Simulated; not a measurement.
CsCl-type LiCl (model structure): properties by level of theory

| level (code) | lattice parameter a (Å) | enthalpy of formation (eV/atom) |
|---|---|---|
| PBEsol | 3.231 | [?] |
| PBE-D3(BJ) | 3.216 | [?] |
| HSE06 | 3.265 | [?] |

Question: Complete the blanks.

Answer: 
- PBEsol, enthalpy of formation (eV/atom): -1.616
- PBE-D3(BJ), enthalpy of formation (eV/atom): -1.693
- HSE06, enthalpy of formation (eV/atom): -1.645

Caveats: hybrids on metals are sensitive to the k mesh and can open a false gap (HSE06). The program's density-functional and Hartree–Fock values are scalar-relativistic unless marked +SOC, with PAW data made under PBE.

Static lattice: no zero-point or thermal effects.

A model structure was made by putting elements into a prototype or built by hand; it is no filed structure, need not be a known phase, and can be a saddle point held by its symmetry.
